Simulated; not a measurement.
Ti on the 1x1 (100) surface of fcc Cu, one in a 2x2 cell, energies for each (26.4 Å²). Energies are against an atom of hcp Ti, without zero-point or thermal terms; each row is named by its start. No converged result for: 1 more start.

Level of theory: PBE (plane waves to 420 eV, PAW).

Set-up: 17 atoms, 5.3 Å thick at the start under the adsorbate (thin: gaps and levels are the slab's own); mesh 6x6x1; 0.1 eV smearing; dipole correction on; 8 atoms held, the rest relaxed; each run with such symmetry as its start has; spin-polarised, no spin-orbit, no U, no dispersion correction.

A negative adsorption energy means that the adsorbate is more stable on the surface than in its reference. Heights count from the host atoms within 0.3 Å of the top one.

| starting site | E_ads (eV) | height (Å) | nearest host atom (Å) | bonded to | Δ work function (eV) | lateral drift (Å) | moment (μB) |
|---|---|---|---|---|---|---|---|
| top Cu | 2.51 | 1.73 | Cu 2.25 | 5 Cu | -1.61 | 0.0 | 2.1 |
| hollow Cu-Cu-Cu-Cu over Cu at depth 1.8 Å | 1.79 | 1.68 | Cu 2.51 | 4 Cu | -1.79 | 0.0 | 1.9 |
